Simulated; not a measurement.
Amorphous Si₂₄O₄₈Ni, 73 atoms at 2.30 g/cm³, one PBE-relaxed geometry, zone centre. Methods: PBE, scalar-relativistic without spin-orbit coupling; r2SCAN, scalar-relativistic without spin-orbit coupling; HSE06, scalar-relativistic without spin-orbit coupling. Plane waves to 420 eV (r2SCAN 500 eV); exact exchange is cut at the cell's faces. In the spin-polarised cell the level spacing at the Fermi energy can part levels of unlike spin. The methods settled in different spin states: PBE has no net moment, but up and down spin density that cancel (absolute moment 2.2 μB), while r2SCAN and HSE06 have a net moment of 2 μB. Differences from PBE thus mix the change of functional with that of spin state, and no stability check was made on any of these states. At PBE the levels at both edges of the gap are localised (band-tail or defect states), and the nearest spread-out levels lie 5.3 eV apart at the zone centre.

A CHGNet melt-quench gave the starting glass, which DFT then relaxed. O atoms were pushed apart under 1.9 Å during the dynamics, to hinder bonds among them. The hot cell started wider than the set density and was brought back towards it in steps. It is the lowest in DFT energy of 2 quenches. It is a model cell: composition and starting density were chosen by hand, and all elements were melted together. No dispersion term was used. Its density started from a set value of 2.27 and ended at 2.30 g/cm³. The simulated quench (nominally 400 K/ps over its main leg) is rapid and tends to freeze in more defects than a deposited or slowly cooled glass has. One small periodic cell is one sample of the glass; other quenches scatter about these values. The volume was free in the relaxation, at fixed shape. Stress components on the final sampling reach 2.4 GPa.

The relaxation ran on the zone centre alone. At PBE the level spacing at the Fermi energy is 0.90 eV on a 2×2×2 Γ-centred mesh, and the spacing at the zone centre alone 0.90 eV.

Task: What zone-centre spacing does r2SCAN give, roughly?

Result: 1.82 eV (+0.92 eV against PBE).

Task: What zone-centre spacing does HSE06 give, roughly?

Result: 3.09 eV (+2.19 eV against PBE).

The highest filled and the lowest empty state spread over these numbers of atoms (participation numbers): PBE: 1.4 and 1.5; r2SCAN: 1.3 and 4.3; HSE06: 1.5 and 3.6.
